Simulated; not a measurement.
Subject: the energy of one form of BN over another. The value is E(A) − E(B), in meV per atom.

A: BN (P6₃/mmc), 4 atoms in the cell; this is a structure built by hand that this text hasn't matched to a measured one, k-point mesh 18×18×6 on the run's own vectors.
```
CELL_PARAMETERS angstrom
      2.50499     0.00000     0.00000
     -1.25250     2.16939     0.00000
      0.00000     0.00000     6.65856
ATOMIC_POSITIONS crystal
  B  0.00000 0.00000 0.75000
  N  0.33333 0.66667 0.75000
  B  0.00000 0.00000 0.25000
  N  0.66667 0.33333 0.25000
```

B: BN (P6₃/mmc), 4 atoms in the cell, k-point mesh 18×18×6 on the run's own vectors.
```
CELL_PARAMETERS angstrom
      2.50579     0.00000     0.00000
     -1.25289     2.17007     0.00000
      0.00000     0.00000     6.62371
ATOMIC_POSITIONS crystal
  B  0.33333 0.66667 0.75000
  N  0.66667 0.33333 0.75000
  B  0.66667 0.33333 0.25000
  N  0.33333 0.66667 0.25000
```

All numbers come from an electronic-structure code, plane waves with PAW, its PAW set soft_1, cutoff 420 eV, 500 eV for r2SCAN. The structures are at rest with PBE+D3(BJ); other levels are single points on them. HSE06 runs on coarser k-point meshes, mended by the PBE difference between the two meshes. Neutral cells; Fermi-Dirac smearing of at most 0.05 eV in the solids, energies taken to zero width. The lattices are those relaxed with PBE+D3(BJ), so at other levels the solids can be strained, which adds to the spread. A dispersion term (D3(BJ), or D4 for r2SCAN) was computed beside these levels and is taken off wherever the name lacks it. Space groups of crystals are read within 0.01 Å. Static lattices, no vibrational contributions.

Question: Estimate the value that PBE+D3(BJ) returns for this input.

Answer: 2 meV/atom for A less B, too close to call.

Question: What do the other levels give, and how wide is the spread?

Answer: 
```csv
Functional,value (meV/atom),less PBE+D3(BJ)
PBE,1,-1
r2SCAN,2,0
r2SCAN+D4,2,0
HSE06,2,0
```

The levels shown span only 1 meV/atom, too little to tell them apart.
